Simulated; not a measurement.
Consider ZrSe2 in the CdI2 type structure (space group P-3m1, No. 164; a = 3.660 Å, c = 5.841 Å; layered, stacked along the Cartesian z axis; relaxed with 0.1 eV smearing). Axes: x lies along a and z along c of the hexagonal cell.

Computed with PBEsol-D3(BJ) (plane waves to 420 eV, PAW, no spin-orbit coupling). At this level the relaxed cell is clearly smaller than the measured one and the bands overlap, whereas real ZrSe2 is a semiconductor.

It is then changed as follows: an isotropic linear strain of −1.50 %, atoms relaxed at fixed cell.

### Question
Predict the stress tensor and what it implies for the stiffness.

### Answer
Stress of the strained cell less that of the base (GPa, compression positive):
```
    2.5     0.0     0.0
    0.0     2.5     0.0
    0.0     0.0     2.2
```

Then B = −ΔP/(ΔV/V₀) with ΔV/V₀ = -0.0443 gives secant stiffness values (nonlinear terms included at this strain): B (at held cell shape, above the free-shape value) ≈ 55 GPa.

As a check, the harmonic strain energy −½ V₀ Δσ:ε is 7.7 meV/atom; the computed energy rise is 7.2 meV/atom.

These values belong to the contracted, gapless state that this functional gives, and need not match the stiffness of real ZrSe2. No phonon test of stability was made. The final runs are not spin-polarised.

The program is a first-principles code.
